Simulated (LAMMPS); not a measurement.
Symmetric tilt boundaries about [001] in Si (diamond structure) at 0 K, each the lowest of many starting structures.

All values are model results, not measurements: classical force field (static), pair style tersoff/mod, file Si.tersoff.mod, run in LAMMPS.

```tsv
rotation (°)	energy	Σ	excess volume	plane
16.3	0.890 J/m²	25	0.11 Å	(710)
22.6	0.862 J/m²	13	0.12 Å	(510)
28.1	0.841 J/m²	17	0.10 Å	(410)
36.9	0.647 J/m²	5	0.15 Å	(310)
53.1	0.651 J/m²	5	0.06 Å	(210)
59.5	0.909 J/m²	65	0.04 Å	(740)
67.4	0.785 J/m²	13	0.01 Å	(320)
73.7	0.847 J/m²	25	0.02 Å	(430)
77.3	0.786 J/m²	41	0.00 Å	(540)
```

Caution (rows 16.3; 28.1; 67.4; 73.7): the lowest energy was reached by under three starts, so a lower structure may have been missed.
